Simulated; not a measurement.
Step 1 of the relaxation of B on the Ge site in ordered Si6Ge2 alloy, charge −1: positions (Å) and forces (eV/Å). These are PBE, PAW (plane waves to 420 eV) values and carry that method's errors. 2×2×2 shifted k-points, no spin polarisation. The relaxation began from the geometry relaxed at the charge before, with small random moves.

```
64
Lattice="7.8264 7.8264 0.0000 -7.8264 7.8264 0.0000 0.0000 0.0000 11.0616" Properties=species:S:1:pos:R:3:forces:R:3 pbc="T T T"
B     -1.9630     1.9781     0.0211   -0.0375   -0.1501    0.0409
Ge     1.9023     1.9404    -0.0002   -0.1497    0.2657    0.0376
Si    -0.0214     0.0477     2.7435   -0.0829    0.1663   -0.5918
Si    -0.2436     1.9655     1.1950    0.1106   -0.2739    0.4990
Si    -1.9478     3.9246     4.0979   -0.2299   -0.2046    0.0587
Si    -0.0318     3.8272     2.7260    0.0649    0.4340   -0.4291
Si     1.9325     3.9057     4.0819    0.0980   -0.1366    0.1163
Si    -0.0061     5.8692     1.4074   -0.0955   -0.3322    0.2488
Ge    -1.9567     1.9530     5.5276    0.0167    0.1731    0.0438
Ge     1.9524     1.9584     5.5275   -0.0038    0.1199    0.0130
Si    -0.0316     0.0078     8.3833   -0.2858    0.3835   -0.2899
Si     0.0022     1.9630     6.9608   -0.0430   -0.2266    0.1490
Si    -1.9424     3.6464     9.8605   -0.3543   -0.0250   -0.3348
Si    -0.0817     3.8835     8.3699    0.3654   -0.0345   -0.1069
Si     1.9498     3.9082     9.6411   -0.0785   -0.0551    0.0042
Si    -0.0076     5.8427     6.9739   -0.1020   -0.0404    0.0162
Ge    -5.8710     5.8703     0.0036    0.1479    0.1028   -0.0679
Ge    -1.9630     5.7488    -0.0194    0.1504    0.5143    0.0343
Si    -3.9064     3.8805     2.7177    0.3094    0.0076   -0.0467
Si    -3.8922     5.8677     1.4138   -0.1793   -0.0564    0.0049
Si    -5.8870     7.8476     4.0901    0.0341   -0.1218    0.1528
Si    -3.9206     7.8233     2.7619    0.1279    0.0869   -0.0232
Si    -1.9512     7.8311     4.1170   -0.1025   -0.0646    0.0236
Si    -3.9416     9.7840     1.4040    0.0203   -0.0914    0.0572
Ge    -5.8714     5.8684     5.5346    0.0572    0.1114   -0.0406
Ge    -1.9525     5.8591     5.5323    0.0093    0.1219    0.0304
Si    -3.8776     3.8471     8.3715    0.3402    0.4173   -0.1192
Si    -3.9000     5.8524     6.9718    0.0268   -0.3146    0.0820
Si    -5.8731     7.8427     9.6386    0.1875   -0.2600    0.0909
Si    -3.9109     7.8162     8.2949    0.0644    0.1112    0.0406
Si    -1.9480     7.7976     9.6541   -0.1247   -0.2924    0.0345
Si    -3.9140     9.7823     6.9437   -0.0029   -0.0273    0.0379
Ge     1.9565     5.8666     0.0073    0.0554    0.0974   -0.1197
Ge     5.8747     5.9092    -0.0134   -0.0132    0.6353   -0.0442
Si     3.9125     3.9075     2.7586   -0.0444    0.1903   -0.0290
Si     3.9275     5.8898     1.4125   -0.0590   -0.2543    0.0320
Si     1.9843     7.8417     4.0844   -0.2565   -0.0753    0.2022
Si     3.9057     7.8731     2.7040    0.4999    0.1666   -0.0503
Si     5.8708     7.8423     4.0942   -0.2560   -0.2133    0.0614
Si     4.1468     9.8069     1.2462    0.1264   -0.1279    0.0406
Ge     1.9606     5.8647     5.5353   -0.0067    0.0868   -0.0654
Ge     5.8691     5.8703     5.5308    0.0085    0.2457   -0.0339
Si     3.9153     3.9156     8.2982   -0.0569    0.1045   -0.0857
Si     3.9301     5.9043     6.9695    0.0602   -0.2627    0.0186
Si     1.9717     7.8431     9.6425    0.0634   -0.1849   -0.0270
Si     3.9946     7.8329     8.3646   -0.2619    0.3857   -0.0781
Si     5.8672     8.1213     9.8423    0.1712   -0.5573    0.0836
Si     3.9160     9.7849     6.9609   -0.0115   -0.3159    0.0126
Ge    -1.9564     9.7739    -0.0025    0.0747    0.1491    0.0158
Ge     2.0564     9.7930    -0.0052   -0.2444    0.0001    0.1489
Si     0.0007     7.8212     2.7676    0.0670    0.1318   -0.1592
Si     0.0391     9.7941     1.4062    0.0696   -0.1666   -0.0153
Si    -1.9555    11.7505     4.1160   -0.0122   -0.1593   -0.0209
Si     0.0052    11.7386     2.7673    0.0125    0.1621   -0.1353
Si     1.9800    11.7388     4.0857   -0.1446   -0.1537    0.2088
Si    -0.0018    13.7144     1.4076   -0.0637   -0.1212    0.2708
Ge    -1.9580     9.7859     5.5323    0.0254    0.0494   -0.0356
Ge     1.9599     9.7788     5.5331    0.1109    0.1162   -0.1086
Si    -0.0007     7.8105     8.3000    0.1072    0.1683   -0.0473
Si     0.0034     9.7837     6.9403   -0.0651   -0.1083    0.1041
Si    -1.9568    11.7770     9.6461    0.0354   -0.2641   -0.0348
Si     0.0059    11.7397     8.2968    0.0127    0.0693   -0.0181
Si     1.9738    11.7392     9.6419   -0.2242   -0.0095    0.0608
Si    -0.0114    13.7215     6.9678   -0.0387   -0.0926    0.0816
```

The cell's energy here lies 0.18 eV above the relaxed end, reached after 4 steps.
